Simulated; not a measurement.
Cost and result by functional for the surface energy of the (0001) surface of Ti3Al in its 1x1 cell (cut with top plane Al + 3 Ti, bottom plane Al + 3 Ti), outermost plane spacing 2.33 Å in the ideal cut, in the program (plane waves, PAW). Single points on the PBE structure, on one kind of machine; costs are rough ratios of the slab run's core time (references not counted) to the cheapest single point. r2SCAN's cost holds its higher cutoff (500 against 420 eV). Differences are taken against r2SCAN for comparison alone: no measured value is at hand, so the table doesn't rank accuracy.

Slab: 24 atoms, Al6Ti18, 11.6 Å thick at the start; k 8x8x1, smearing 0.1 eV, dipole-corrected; all atoms relaxed; start symmetry kept, larger cells not searched; no spin, no spin-orbit, no U. These notes are the PBE run's.

```tsv
functional	relative cost	surface energy (J/m²)	less r2SCAN (J/m²)
RPBE	1	1.84	-0.31
PBEsol	1	2.14	-0.02
LDA	1	2.19	0.03
r2SCAN	2	2.16	0.00
PBE (the relaxed run's value)	–	1.97	-0.19
```

The values span 0.34 J/m², while the single points' costs differ by a factor of roughly 2. Differences are of unrounded values.

The program is a quantum-chemistry and plane-wave code.
